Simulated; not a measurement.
A structure of fluorite-type NiSi2 (0 0 1) on silicon (0 0 1) (film strained to the substrate, faces as cut) off equilibrium:

```
CELL_PARAMETERS angstrom
      7.73575     0.00000    -0.05616
      0.00000     3.86787    -0.04316
      3.00532    -0.00757    27.16550
ATOMIC_POSITIONS crystal
  Si 0.47549 0.91000 0.06152
  Si 0.97549 0.91000 0.06152
  Si 0.24318 0.04158 0.01436
  Si 0.74318 0.04158 0.01436
  Si 0.68663 0.42847 0.16178
  Si 0.18663 0.42847 0.16178
  Si 0.45511 0.41492 0.11137
  Si 0.95511 0.41492 0.11137
  Si 0.40082 0.94714 0.26240
  Si 0.90082 0.94714 0.26240
  Si 0.16875 0.93568 0.21207
  Si 0.66875 0.93568 0.21207
  Si 0.61772 0.46285 0.36321
  Si 0.11772 0.46285 0.36321
  Si 0.38492 0.45365 0.31283
  Si 0.88492 0.45365 0.31283
  Si 0.33717 0.97437 0.46418
  Si 0.83717 0.97437 0.46418
  Si 0.10322 0.96835 0.41364
  Si 0.60322 0.96835 0.41364
  Si 0.55902 0.49083 0.56378
  Si 0.05902 0.49083 0.56378
  Si 0.32574 0.47882 0.51451
  Si 0.82574 0.47882 0.51451
  Ni 0.08035 0.77498 0.78335
  Ni 0.58034 0.77498 0.78335
  Ni 0.34248 0.28652 0.68667
  Ni 0.84248 0.28652 0.68667
  Ni 0.00863 0.83002 0.97691
  Ni 0.50863 0.83002 0.97691
  Ni 0.29813 0.30368 0.87773
  Ni 0.79813 0.30368 0.87773
  Si 0.84500 0.77871 0.73576
  Si 0.34500 0.77871 0.73576
  Si 0.08143 0.27429 0.73508
  Si 0.58142 0.27429 0.73508
  Si 0.10816 0.14610 0.63374
  Si 0.60816 0.14610 0.63374
  Si 0.86145 0.76235 0.64044
  Si 0.36145 0.76235 0.64044
  Si 0.77658 0.81937 0.92913
  Si 0.27658 0.81937 0.92913
  Si 0.02746 0.33775 0.93083
  Si 0.52746 0.33775 0.93083
  Si 0.06365 0.28872 0.83286
  Si 0.56366 0.28872 0.83286
  Si 0.81168 0.80338 0.83123
  Si 0.31168 0.80338 0.83123
```

Level of theory: PBE (plane waves to 420 eV, PAW). Scalar-relativistic, without spin–orbit coupling; the runs are not spin-polarised. Its k-point mesh 4×7×1, Fermi–Dirac width 0.05 eV.

### Question
What forces act on the atoms (eV/Å, in the order given), and what is the pressure?

### Answer
```json
[
 {"atom": "Si1", "Fx": "0.022", "Fy": "-0.336", "Fz": "0.693"},
 {"atom": "Si2", "Fx": "0.022", "Fy": "-0.336", "Fz": "0.693"},
 {"atom": "Si3", "Fx": "0.062", "Fy": "0.096", "Fz": "0.242"},
 {"atom": "Si4", "Fx": "0.062", "Fy": "0.096", "Fz": "0.242"},
 {"atom": "Si5", "Fx": "0.024", "Fy": "0.019", "Fz": "-0.029"},
 {"atom": "Si6", "Fx": "0.024", "Fy": "0.019", "Fz": "-0.029"},
 {"atom": "Si7", "Fx": "0.008", "Fy": "0.112", "Fz": "0.086"},
 {"atom": "Si8", "Fx": "0.008", "Fy": "0.112", "Fz": "0.086"},
 {"atom": "Si9", "Fx": "0.036", "Fy": "-0.001", "Fz": "0.019"},
 {"atom": "Si10", "Fx": "0.036", "Fy": "-0.001", "Fz": "0.019"},
 {"atom": "Si11", "Fx": "0.016", "Fy": "-0.047", "Fz": "0.021"},
 {"atom": "Si12", "Fx": "0.016", "Fy": "-0.047", "Fz": "0.021"},
 {"atom": "Si13", "Fx": "0.024", "Fy": "-0.005", "Fz": "0.011"},
 {"atom": "Si14", "Fx": "0.024", "Fy": "-0.005", "Fz": "0.011"},
 {"atom": "Si15", "Fx": "0.023", "Fy": "-0.039", "Fz": "-0.001"},
 {"atom": "Si16", "Fx": "0.023", "Fy": "-0.039", "Fz": "-0.001"},
 {"atom": "Si17", "Fx": "0.006", "Fy": "-0.005", "Fz": "-0.070"},
 {"atom": "Si18", "Fx": "0.006", "Fy": "-0.005", "Fz": "-0.070"},
 {"atom": "Si19", "Fx": "0.066", "Fy": "-0.040", "Fz": "-0.007"},
 {"atom": "Si20", "Fx": "0.066", "Fy": "-0.040", "Fz": "-0.007"},
 {"atom": "Si21", "Fx": "0.104", "Fy": "0.283", "Fz": "0.643"},
 {"atom": "Si22", "Fx": "0.104", "Fy": "0.283", "Fz": "0.643"},
 {"atom": "Si23", "Fx": "-0.100", "Fy": "-0.041", "Fz": "-0.069"},
 {"atom": "Si24", "Fx": "-0.100", "Fy": "-0.041", "Fz": "-0.069"},
 {"atom": "Ni25", "Fx": "-0.260", "Fy": "0.237", "Fz": "0.070"},
 {"atom": "Ni26", "Fx": "-0.260", "Fy": "0.237", "Fz": "0.070"},
 {"atom": "Ni27", "Fx": "0.112", "Fy": "-0.353", "Fz": "0.178"},
 {"atom": "Ni28", "Fx": "0.112", "Fy": "-0.353", "Fz": "0.178"},
 {"atom": "Ni29", "Fx": "-0.055", "Fy": "0.600", "Fz": "-0.475"},
 {"atom": "Ni30", "Fx": "-0.055", "Fy": "0.600", "Fz": "-0.475"},
 {"atom": "Ni31", "Fx": "-0.103", "Fy": "0.232", "Fz": "0.534"},
 {"atom": "Ni32", "Fx": "-0.103", "Fy": "0.232", "Fz": "0.534"},
 {"atom": "Si33", "Fx": "-0.134", "Fy": "0.100", "Fz": "-0.152"},
 {"atom": "Si34", "Fx": "-0.134", "Fy": "0.100", "Fz": "-0.152"},
 {"atom": "Si35", "Fx": "0.056", "Fy": "0.108", "Fz": "0.102"},
 {"atom": "Si36", "Fx": "0.056", "Fy": "0.108", "Fz": "0.102"},
 {"atom": "Si37", "Fx": "0.326", "Fy": "-0.074", "Fz": "-0.252"},
 {"atom": "Si38", "Fx": "0.326", "Fy": "-0.074", "Fz": "-0.252"},
 {"atom": "Si39", "Fx": "-0.223", "Fy": "0.008", "Fz": "-0.865"},
 {"atom": "Si40", "Fx": "-0.223", "Fy": "0.008", "Fz": "-0.865"},
 {"atom": "Si41", "Fx": "-0.002", "Fy": "-0.378", "Fz": "-0.171"},
 {"atom": "Si42", "Fx": "-0.002", "Fy": "-0.378", "Fz": "-0.171"},
 {"atom": "Si43", "Fx": "-0.018", "Fy": "-0.272", "Fz": "-0.207"},
 {"atom": "Si44", "Fx": "-0.018", "Fy": "-0.272", "Fz": "-0.207"},
 {"atom": "Si45", "Fx": "-0.014", "Fy": "-0.041", "Fz": "-0.311"},
 {"atom": "Si46", "Fx": "-0.014", "Fy": "-0.041", "Fz": "-0.311"},
 {"atom": "Si47", "Fx": "0.025", "Fy": "-0.165", "Fz": "0.009"},
 {"atom": "Si48", "Fx": "0.025", "Fy": "-0.165", "Fz": "0.009"}
]
```

Pressure: 0.88 GPa.
